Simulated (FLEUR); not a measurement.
Worked example: self-consistent single point of KTaO3 (Pm-3m, 5 atoms in the cell) in FLEUR.

Computed with PBEsol, all-electron FLAPW (FLEUR), scalar-relativistic valence in FLEUR.

The change in words: lattice scaled by 0.98. Reference geometry:
```xyz
5
Lattice="3.9949 0.0000 0.0000 0.0000 3.9949 0.0000 0.0000 0.0000 3.9949" Properties=species:S:1:pos:R:3 pbc="T T T"
K      1.9974     1.9974     1.9974
Ta     0.0000     0.0000     0.0000
O      0.0000     1.9974     0.0000
O      1.9974     0.0000     0.0000
O      0.0000     0.0000     1.9974
```

Reference input (self-consistent single point, DFT, PBEsol, all-electron FLAPW (FLEUR), scalar-relativistic valence): Kmax = 4.7 1/bohr; GmaxXC = 16.4 1/bohr; xcFunctional = PBEs; jspins = 1; l_soc = F; mode = hist; fermiSmearingEnergy = 0.0001 Htr; mesh (inpgen div1-3) = 6 6 6; inpgen gamma flag = true; Gmax = 16.4 1/bohr; numbands = 0; maxIterBroyd = 15. This run's input differs from it in these lines:

```diff
@@ -3,5 +3,5 @@
 &input film=f /
-3.9948800000 0.0000000000 0.0000000000
-0.0000000000 3.9948800000 0.0000000000
-0.0000000000 0.0000000000 3.9948800000
+3.9149820000 0.0000000000 0.0000000000
+0.0000000000 3.9149820000 0.0000000000
+0.0000000000 0.0000000000 3.9149820000
 1.8897261246
@@ -47,5 +47,5 @@
          <bravaisMatrix>
-            <row-1>    7.5492291006420480     0.0000000000000000     0.0000000000000000</row-1>
-            <row-2>    0.0000000000000000     7.5492291006420480     0.0000000000000000</row-2>
-            <row-3>    0.0000000000000000     0.0000000000000000     7.5492291006420480</row-3>
+            <row-1>    7.3982437627387574     0.0000000000000000     0.0000000000000000</row-1>
+            <row-2>    0.0000000000000000     7.3982437627387574     0.0000000000000000</row-2>
+            <row-3>    0.0000000000000000     0.0000000000000000     7.3982437627387574</row-3>
          </bravaisMatrix>
```

Log, with long lists cut:

```
 Iteration:     1   Distance:      27.08427352 me/bohr^3
 Iteration:     2   Distance:      23.12912779 me/bohr^3
 Iteration:     3   Distance:       9.16757498 me/bohr^3
 Iteration:     4   Distance:       9.65709391 me/bohr^3
 Iteration:     5   Distance:       4.13026817 me/bohr^3
   [... 9 lines left out ...]
 Iteration:    15   Distance:       0.00008421 me/bohr^3
 Iteration:    16   Distance:       0.00007480 me/bohr^3
 Iteration:    17   Distance:       0.00004311 me/bohr^3
 Iteration:    18   Distance:       0.00000937 me/bohr^3
 Run finished successfully
 Stop message:
   Structural relaxation: Done

[file out, last iteration]
             iter=     19
[...]
          total density-effective poten   -2.8370044314E+04
          total charge density-energy d   -3.7060881567E+02
 Updated energy parameters for spin:           1
[...]
 fermi energy and band-weighting factors:
    0.993874    0.993874

[...]
FERMIE:
          first approx. to ef    (T=0)  :   0.370844 htr   (energy of the highest occ. eigenvalue)
          number of occ. states  (T=0)  :        540
          first approx. to seigv (T=0)  : -11.815093 htr
          sum of weights of occ. states :  27.000000
          sum of semicore charge        :   0.000000 e
FERHIS:  Fermi-Energy by histogram:
          bandgap                     :   0.082078 htr
   [... lines left out ...]
          charge neutrality (T=0)     :   0.000000    (zero if the highest occ. eigenvalue is "entirely" occupied)
 Direct bandgap for spin            1 :   0.10472027198614725       Htr
 ---->    free energy=                    -16448.0811136807 htr
   [... lines left out ...]
 TOTAL FORCE FOR ATOM TYPE=  1  X=  3.699   Y=  3.699   Z=  3.699
                       FX_TOT= 0.000000 FY_TOT= 0.000000 FZ_TOT= 0.000000
 TOTAL FORCE FOR ATOM TYPE=  2  X=  0.000   Y=  0.000   Z=  0.000
                       FX_TOT= 0.000000 FY_TOT= 0.000000 FZ_TOT= 0.000000
 TOTAL FORCE FOR ATOM TYPE=  3  X=  0.000   Y=  3.699   Z=  0.000
                       FX_TOT= 0.000000 FY_TOT= 0.000000 FZ_TOT= 0.000000
 Structural relaxation: Done
```

The run converged in 18 iterations. FLEUR gives forces in its relaxation mode, with a further iteration, so its stop message speaks of a relaxation. Against the reference run the free energy goes up by 19.9 meV/atom and the gap on the mesh goes from 2.128 to 2.233 eV.

The starting cell comes from a database of computed structures (which also holds hypothetical and non-ambient phases and stackings), without a prior relaxation at this level. For this run, on top of that: lattice scaled by 0.98. Spin-orbit coupling is off. Values depend on the basis (sphere radii, cutoffs, local orbitals), which need not be converged.

Cost on one core of a shared machine: roughly 80 s.
